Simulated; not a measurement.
CsCl-type TiCo was calculated with r²SCAN (PAW).

Total energies, extrapolated to zero smearing (they compare only within this program, potentials and cutoff):

Magnetic elements are taken in their magnetic phases.

```json
[
 {"system": "CsCl-type TiCo, relaxed", "energy (eV/atom)": "-3818.2189"},
 {"system": "hcp Ti", "energy (eV/atom)": "-2504.3714"},
 {"system": "hcp Co", "energy (eV/atom)": "-5131.5278"}
]
```

Question: Work out the formation enthalpy per atom.

Answer: ΔH_f ≈ ΔE = -3818.2189 − [1 × (-2504.3714) + 1 × (-5131.5278)]/2 = -0.269 eV/atom (0 K, no vibrations). The reference value is -0.428 ± 0.009 eV/atom (measured, 298 K, copied from a table, unchecked, not corrected to a static lattice; as tabulated in Wang et al. (2021), doi:10.1038/s41598-021-94550-5), a difference of +0.159 eV/atom.

The PAW data were made under PBE.
